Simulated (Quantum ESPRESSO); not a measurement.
## Quantum ESPRESSO run on Zr₂AlSi (Amm2, 4 atoms in the cell): self-consistent single point

Method: PBEsol, GBRV 1.5 ultrasoft (PBESOL) pseudopotentials (plane waves; Quantum ESPRESSO).

The input file:

```fortran
&control
   calculation = 'scf'
   prefix = 'scf'
   outdir = './tmp'
   pseudo_dir = './'
   verbosity = 'high'
   tprnfor = .true.
   tstress = .true.
/
&system
   ibrav = 0
   nat = 4
   ntyp = 3
   ecutwfc = 40
   ecutrho = 320
   occupations = 'smearing'
   smearing = 'marzari-vanderbilt'
   degauss = 0.019992
/
&electrons
   conv_thr = 1.0d-10
   mixing_beta = 0.3
/
ATOMIC_SPECIES
Zr    91.2240  zr_pbesol_v1.uspp.F.UPF
Al    26.9815  al_pbesol_v1.uspp.F.UPF
Si    28.0850  si_pbesol_v1.uspp.F.UPF
CELL_PARAMETERS angstrom
   3.9118520000     0.0000000000     0.0000000000
   0.0000000000     1.9584510000     5.1729760000
   0.0000000000    -1.9584510000     5.1729760000
ATOMIC_POSITIONS angstrom
Zr    0.0000000000    0.0000000000    1.4838164358
Zr    1.9559260000    0.0000000000    8.8591352381
Al    0.0000000000    0.0000000000    4.3510935731
Si    1.9559260000    0.0000000000    5.9978587530
K_POINTS automatic
9 9 9  0 0 0
```

Output, abridged:

```
     Message from routine setup:
     using ibrav=0 with symmetry is DISCOURAGED, use correct ibrav instead
     G-vector sticks info
     --------------------
     sticks:   dense  smooth     PW     G-vecs:    dense   smooth      PW
     Sum        1965     979    315                51673    18301    3323

     bravais-lattice index     =            0
     lattice parameter (alat)  =       7.3923  a.u.
     unit-cell volume          =     534.8872 (a.u.)^3
     number of atoms/cell      =            4
     number of atomic types    =            3
     number of electrons       =        31.00
     number of Kohn-Sham states=           20
     kinetic-energy cutoff     =      40.0000  Ry
     charge density cutoff     =     320.0000  Ry
     scf convergence threshold =      1.0E-10
     mixing beta               =       0.3000
     number of iterations used =            8  plain     mixing
     Exchange-correlation= SLA  PW   PSX  PSC
                           (   1   4  10   8   0   0   0)

     crystal axes: (cart. coord. in units of alat)
               a(1) = (   1.000000   0.000000   0.000000 )
               a(2) = (   0.000000   0.500645   1.322385 )
               a(3) = (   0.000000  -0.500645   1.322385 )

     reciprocal axes: (cart. coord. in units 2 pi/alat)
               b(1) = (  1.000000  0.000000 -0.000000 )
               b(2) = ( -0.000000  0.998711  0.378105 )
               b(3) = (  0.000000 -0.998711  0.378105 )

     ./zr_pbesol_v1.uspp.F.UPF
     Pseudo is Ultrasoft + core correction, Zval = 12.0
     Using radial grid of  887 points,  6 beta functions with:
     Q(r) pseudized with  6 coefficients,  rinner =    1.200   1.200   1.200
                                                       1.200   1.200

     ./al_pbesol_v1.uspp.F.UPF
     Pseudo is Ultrasoft + core correction, Zval =  3.0
     Using radial grid of  893 points,  3 beta functions with:
   [... lines left out ...]
         3        Al     tau(   3) = (   0.0000000   0.0000000   1.1122848  )
         4        Si     tau(   4) = (   0.5000000   0.0000000   1.5332530  )

   Crystallographic axes

     site n.     atom                  positions (cryst. coord.)
         1        Zr     tau(   1) = (  0.0000000  0.1434200  0.1434200  )
         2        Zr     tau(   2) = (  0.5000000  0.8562900  0.8562900  )
         3        Al     tau(   3) = (  0.0000000  0.4205600  0.4205600  )
         4        Si     tau(   4) = (  0.5000000  0.5797300  0.5797300  )

     number of k points=   125  Marzari-Vanderbilt smearing, width (Ry)=  0.0200
                       cart. coord. in units 2pi/alat
        k(    1) = (   0.0000000   0.0000000   0.0000000), wk =   0.0027435
        k(    2) = (   0.0000000  -0.1109679   0.0420116), wk =   0.0109739
        k(    3) = (   0.0000000  -0.2219357   0.0840232), wk =   0.0109739
   [... 122 lines left out ...]

     Dense  grid:    51673 G-vectors     FFT dimensions: (  45,  60,  60)

     Smooth grid:    18301 G-vectors     FFT dimensions: (  30,  45,  45)

     Initial potential from superposition of free atoms

     starting charge      30.9931, renormalised to      31.0000

     negative rho (up, down):  1.214E-01 0.000E+00
     Self-consistent Calculation

     iteration #  1     ecut=    40.00 Ry     beta= 0.30
     Davidson diagonalization with overlap

---- Real-time Memory Report at c_bands before calling an iterative solver
           217 MiB given to the printing process from OS
           131 MiB allocation reported by mallinfo(arena+hblkhd)
------------------
     ethr =  1.00E-02,  avg # of iterations =  2.0

     Threshold (ethr) on eigenvalues was too large:
     Diagonalizing with lowered threshold

     Davidson diagonalization with overlap

---- Real-time Memory Report at c_bands before calling an iterative solver
           307 MiB given to the printing process from OS
           144 MiB allocation reported by mallinfo(arena+hblkhd)
------------------
     ethr =  2.61E-04,  avg # of iterations =  2.4

     negative rho (up, down):  1.219E-01 0.000E+00

     total energy              =    -214.69509796 Ry
     estimated scf accuracy    <       0.09127234 Ry

     iteration #  2     ecut=    40.00 Ry     beta= 0.30
     Davidson diagonalization with overlap

   [... lines left out ...]
     estimated scf accuracy    <       0.00508109 Ry

   [... 9 blocks of this kind left out ...]

     iteration # 13     ecut=    40.00 Ry     beta= 0.30
     Davidson diagonalization with overlap

---- Real-time Memory Report at c_bands before calling an iterative solver
           323 MiB given to the printing process from OS
           158 MiB allocation reported by mallinfo(arena+hblkhd)
------------------
     ethr =  8.76E-13,  avg # of iterations =  4.4

     negative rho (up, down):  1.237E-01 0.000E+00

     total energy              =    -214.70032843 Ry
     estimated scf accuracy    <          8.5E-10 Ry

     iteration # 14     ecut=    40.00 Ry     beta= 0.30
     Davidson diagonalization with overlap

---- Real-time Memory Report at c_bands before calling an iterative solver
           323 MiB given to the printing process from OS
           158 MiB allocation reported by mallinfo(arena+hblkhd)
------------------
     ethr =  8.76E-13,  avg # of iterations =  3.4

     negative rho (up, down):  1.237E-01 0.000E+00
     End of self-consistent calculation

          k = 0.0000 0.0000 0.0000 (  2311 PWs)   bands (ev):

   -37.4913 -37.3900 -15.6226 -15.5526 -15.5494 -15.4221 -15.3588 -15.3561
     1.6603   6.1522   8.7907   9.5701   9.8643   9.9919  10.9727  12.1196
    12.1628  12.5823  12.9784  13.5289

     occupation numbers
     1.0000   1.0000   1.0000   1.0000   1.0000   1.0000   1.0000   1.0000
     1.0000   1.0000   1.0000   1.0000   1.0000   1.0000   0.9206   0.0000
     0.0000   0.0000   0.0000   0.0000

          k = 0.0000-0.1110 0.0420 (  2298 PWs)   bands (ev):

   -37.4905 -37.3900 -15.6205 -15.5626 -15.5457 -15.4329 -15.3586 -15.3579
     1.7831   6.2429   8.3907   9.5236   9.9294  10.0669  11.3208  11.5991
    11.9106  12.2922  13.3272  13.6944

     occupation numbers
     1.0000   1.0000   1.0000   1.0000   1.0000   1.0000   1.0000   1.0000
     1.0000   1.0000   1.0000   1.0000   1.0000   1.0000   0.1254   0.0031
     0.0000   0.0000   0.0000   0.0000

   [... 123 blocks of this kind left out ...]

     the Fermi energy is    11.1758 ev

!    total energy              =    -214.70032843 Ry
     estimated scf accuracy    <          7.7E-11 Ry
     smearing contrib. (-TS)   =       0.00108169 Ry
     internal energy E=F+TS    =    -214.70141012 Ry

     The total energy is F=E-TS. E is the sum of the following terms:
     one-electron contribution =     -46.13434621 Ry
     hartree contribution      =      34.22514698 Ry
     xc contribution           =     -43.82390247 Ry
     ewald contribution        =    -158.96830843 Ry

     convergence has been achieved in  14 iterations

     negative rho (up, down):  1.237E-01 0.000E+00

     Forces acting on atoms (cartesian axes, Ry/au):

     atom    1 type  1   force =     0.00000000    0.00000000    0.00000917
     atom    2 type  1   force =     0.00000000    0.00000000   -0.00118334
     atom    3 type  2   force =     0.00000000    0.00000000    0.00073134
     atom    4 type  3   force =     0.00000000    0.00000000    0.00044284

     Total force =     0.001460     Total SCF correction =     0.000016

     negative rho (up, down):  1.237E-01 0.000E+00
          total   stress  (Ry/bohr**3)                   (kbar)     P=      -86.23
  -0.00058160   0.00000000   0.00000000          -85.56        0.00        0.00
   0.00000000  -0.00057393   0.00000000            0.00      -84.43        0.00
   0.00000000   0.00000000  -0.00060294            0.00        0.00      -88.70

   JOB DONE.
```

The run converged in 14 iterations.

The starting cell comes from a database of computed structures (which also holds hypothetical and non-ambient phases and stackings), without a prior relaxation at this level. Its lattice was rescaled by a random factor within 2.5 % of one. With a pressure of about -9 GPa the cell is away from its equilibrium volume at this level.

Cost on one core of a shared machine: roughly 4 min.
